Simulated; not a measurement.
Surface energy of the (21-31) surface of WC-type WN in its 1x1 cell (cut with top plane N + W, bottom plane N + W), outermost plane spacing 0.15 Å in the ideal cut, worked from total energies, which count from the potentials' own zero.

Computed with PBE (plane waves to 420 eV, PAW).

Model: 24-atom slab, N12W12, 10.0 Å thick at the start (thin: gaps and levels are the slab's own), 9x7x1 mesh, Fermi-Dirac 0.1 eV, dipole correction, all atoms relaxed; no symmetry held; no spin, no spin-orbit, no U.

```
quantity                                              value
------------------------------------------  ---------------
slab, N12W12                                -129222.8084 eV
bulk cell, NW, on the slab's in-plane mesh   -10768.9732 eV
area of one face                                  23.149 Å²
```

Q: What surface energy follows, as the mean over the slab's two faces?

A: the slab holds N = 12 bulk cells, so E(slab) − N·E(bulk) = 4.870 eV. Divided by 2A = 46.30 Å² this is 105.2 meV/Å², and with 1 eV/Å² = 16.02 J/m², γ = 1.69 J/m².
